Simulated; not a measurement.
A structure of Ir-slab on Ru-slab (a run towards one local minimum of the spacing) (facing atoms over hollows or bridges; layers strained to one cell) off equilibrium:

```xyz
8
Lattice="2.6675 0.0000 0.0000 -1.3338 2.3101 0.0000 0.0000 0.0000 33.3060" Properties=species:S:1:pos:R:3 pbc="T T T"
Ru     0.0000     1.5401     9.0000
Ru     1.3338     0.7701    11.1350
Ru     0.0000     1.5401    13.2700
Ru     1.3338     0.7701    15.4050
Ir     0.0000     1.5401    17.6550
Ir     1.3338     0.7701    19.8720
Ir     0.0000     0.0000    22.0891
Ir     0.0000     1.5401    24.3061
```

Calculation: PBE+D3(BJ) (plane waves to 420 eV, PAW). Spin–orbit coupling is left out; the runs are not spin-polarised. Its k-point mesh 18×18×1, Fermi–Dirac width 0.05 eV. A dipole correction is on.

### Question
What forces act on the atoms (eV/Å, in the order given)?

### Answer
| atom | Fx | Fy | Fz |
|---|---|---|---|
| Ru1 | 0.000 | 0.000 | 0.380 |
| Ru2 | 0.000 | 0.000 | -0.389 |
| Ru3 | 0.000 | 0.000 | 0.095 |
| Ru4 | 0.000 | 0.000 | 0.279 |
| Ir5 | 0.000 | 0.000 | -0.751 |
| Ir6 | 0.000 | 0.000 | 0.259 |
| Ir7 | 0.000 | 0.000 | 0.171 |
| Ir8 | 0.000 | 0.000 | -0.044 |
